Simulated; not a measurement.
The parent structure is a 20-atom supercell of BaTiO₃ in the cubic perovskite structure (space group Pm-3m, No. 221; a = 4.0195 Å) at its relaxed geometry.

(Cell as relaxed with PBE.)

Levels (PAW, earlier PAW set): PBE (420 eV, no spin-orbit coupling); PBEsol (420 eV, no spin-orbit coupling).

Each level relaxes its own structure.

Now apply this change: a neutral Hf on a Ti site, atoms relaxed at fixed cell, starting from a slightly rattled geometry. The parent is held cubic, while the substituted cell relaxes to a polar structure (R3m) at both levels, so the gap shift and the displacements include the host's own polar distortion as well as the effect of Hf.

```tsv
quantity	PBE	PBEsol
largest displacement of a host atom from its site in the perfect cell	0.15 Å	___
gap of the supercell	2.57 eV	___
shift of the gap caused by the change	+0.78 eV	___
pressure	7.9 GPa	___
total moment of the cell	0.0 μB	___
```

### Question
Given the PBE results, estimate those of PBEsol.

### Answer

- largest displacement of a host atom from its site in the perfect cell, PBEsol: 0.12 Å
- gap of the supercell, PBEsol: 2.44 eV
- shift of the gap caused by the change, PBEsol: +0.62 eV
- pressure, PBEsol: 7.9 GPa
- total moment of the cell, PBEsol: 0.0 μB

PBE's largest displacement of a host atom from its site in the perfect cell lies 0.03 Å above PBEsol's; PBE's gap of the supercell lies 0.13 eV above PBEsol's; PBE's shift of the gap caused by the change lies 0.16 eV above PBEsol's; the two agree on the pressure and total moment of the cell. Neither level is exact; PBEsol is the comparison here, not a measurement.

The cell is small, so the values are those of an ordered compound at a high defect concentration; dilute-limit values will differ. Spin-orbit coupling, missing from the scalar runs, can matter with Hf. Seeded moments were not kept for Hf on a Ti site. Spin-polarised in the final run: PBE Hf on a Ti site and PBEsol Hf on a Ti site; the other runs are not. Many cubic perovskites are stable only at high temperature; tilts and polar distortions were not tested in the parent. This is not the structure that BaTiO3 has at room temperature and ambient pressure.
